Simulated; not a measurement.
Starting geometry of a relaxation of a model of amorphous In24O37Mg, as a machine-learned potential (CHGNet) left it. It is a model cell: composition and starting density were chosen by hand, and all elements were melted together.

```yaml
crystal:
  lattice:
    - [9.55871, 0.00000, 0.00000]
    - [0.00000, 9.55871, 0.00000]
    - [0.00000, 0.00000, 9.55871]
  atoms:
    - { symbol: In, position: [0.18015, 0.11632, 0.78583] }
    - { symbol: In, position: [0.61447, 0.90338, 0.96559] }
    - { symbol: In, position: [0.79882, 0.45033, 0.72562] }
    - { symbol: In, position: [0.76900, 0.97669, 0.30583] }
    - { symbol: In, position: [0.55520, 0.26390, 0.34400] }
    - { symbol: In, position: [0.72220, 0.21597, 0.94536] }
    - { symbol: In, position: [0.07873, 0.52488, 0.58410] }
    - { symbol: In, position: [0.30588, 0.79252, 0.04905] }
    - { symbol: In, position: [0.27657, 0.77502, 0.72908] }
    - { symbol: In, position: [0.59584, 0.51194, 0.08627] }
    - { symbol: In, position: [0.18031, 0.48785, 0.91512] }
    - { symbol: In, position: [0.22311, 0.20291, 0.41788] }
    - { symbol: In, position: [0.39193, 0.16385, 0.05033] }
    - { symbol: In, position: [0.94619, 0.34724, 0.22475] }
    - { symbol: In, position: [0.89059, 0.19824, 0.53364] }
    - { symbol: In, position: [0.90371, 0.86805, 0.69016] }
    - { symbol: In, position: [0.92095, 0.66822, 0.07929] }
    - { symbol: In, position: [0.45234, 0.40671, 0.71550] }
    - { symbol: In, position: [0.70062, 0.57877, 0.41870] }
    - { symbol: In, position: [0.29174, 0.50531, 0.25301] }
    - { symbol: In, position: [0.54419, 0.06877, 0.65537] }
    - { symbol: In, position: [0.09791, 0.86536, 0.38110] }
    - { symbol: In, position: [0.00101, 0.04980, 0.06360] }
    - { symbol: In, position: [0.45018, 0.87412, 0.34448] }
    - { symbol: O, position: [0.07910, 0.50950, 0.11768] }
    - { symbol: O, position: [0.96788, 0.85164, 0.20012] }
    - { symbol: O, position: [0.34281, 0.26767, 0.24375] }
    - { symbol: O, position: [0.70969, 0.69811, 0.99884] }
    - { symbol: O, position: [0.87083, 0.44686, 0.50724] }
    - { symbol: O, position: [0.53848, 0.10482, 0.88499] }
    - { symbol: O, position: [0.30192, 0.29547, 0.87017] }
    - { symbol: O, position: [0.58430, 0.28098, 0.11373] }
    - { symbol: O, position: [0.04622, 0.15206, 0.27101] }
    - { symbol: O, position: [0.67841, 0.90321, 0.73210] }
    - { symbol: O, position: [0.27156, 0.98881, 0.39869] }
    - { symbol: O, position: [0.09753, 0.75488, 0.58023] }
    - { symbol: O, position: [0.46059, 0.93762, 0.12827] }
    - { symbol: O, position: [0.74264, 0.22259, 0.69885] }
    - { symbol: O, position: [0.59964, 0.54869, 0.61901] }
    - { symbol: O, position: [0.27228, 0.73564, 0.27472] }
    - { symbol: O, position: [0.43723, 0.25664, 0.55371] }
    - { symbol: O, position: [0.09873, 0.20227, 0.59818] }
    - { symbol: O, position: [0.99040, 0.00850, 0.83151] }
    - { symbol: O, position: [0.37116, 0.55606, 0.05310] }
    - { symbol: O, position: [0.01608, 0.43481, 0.77457] }
    - { symbol: O, position: [0.28175, 0.54980, 0.70236] }
    - { symbol: O, position: [0.91030, 0.96749, 0.48469] }
    - { symbol: O, position: [0.33051, 0.98367, 0.69132] }
    - { symbol: O, position: [0.21788, 0.02709, 0.00427] }
    - { symbol: O, position: [0.14050, 0.72108, 0.91914] }
    - { symbol: O, position: [0.52166, 0.49037, 0.31457] }
    - { symbol: O, position: [0.83923, 0.66807, 0.72327] }
    - { symbol: O, position: [0.57736, 0.04522, 0.42421] }
    - { symbol: O, position: [0.62719, 0.42761, 0.87331] }
    - { symbol: O, position: [0.65433, 0.78311, 0.34741] }
    - { symbol: O, position: [0.77888, 0.21867, 0.34166] }
    - { symbol: O, position: [0.45645, 0.76572, 0.86717] }
    - { symbol: O, position: [0.92315, 0.25926, 0.01736] }
    - { symbol: O, position: [0.76705, 0.01700, 0.08383] }
    - { symbol: O, position: [0.80105, 0.52323, 0.21205] }
    - { symbol: O, position: [0.14835, 0.42731, 0.39873] }
    - { symbol: Mg, position: [0.63404, 0.69749, 0.76532] }
```

The numbers are results of PBE, scalar-relativistic without spin-orbit coupling (plane waves to 420 eV, PAW), not measurements. Sampling: the zone centre alone; Fermi-Dirac width 0.02 eV; no spin polarisation. The cell may change its shape at fixed volume.

Cut-offs for bonds: In-In 3.12 Å, In-O 2.80 Å, In-Mg 3.16 Å, O-O 1.58 Å, O-Mg 2.48 Å, Mg-Mg 3.19 Å. Two cations that share two anions don't count as bonded, nor two that share one unless they lie closer than In-In 3.04 Å, In-Mg 3.07 Å, Mg-Mg 3.10 Å.

### Question
What does the relaxation do?

### Answer
The energy falls by 12 meV/atom in 14 steps, and the largest force component goes from 0.30 to 0.013 eV/Å. The calculation finished and met its thresholds. Stress components of up to 1.3 GPa stay. Mean coordination at one set of cut-offs (metal atoms count anions alone where O, N, F or Cl are present): In 5.58 to 5.54, O 3.76 to 3.73, Mg 5.00 to 5.00.

### Question
Which 6 atoms move most, and how (Å, apart from the cell's own change and a common shift)?

### Answer

```tsv
atom	dx	dy	dz
O52	0.13	-0.01	0.91
O29	0.04	0.63	0.10
In15	0.05	-0.38	0.48
O43	-0.07	0.17	-0.43
O26	0.21	-0.14	-0.31
O56	0.07	0.04	0.37
```
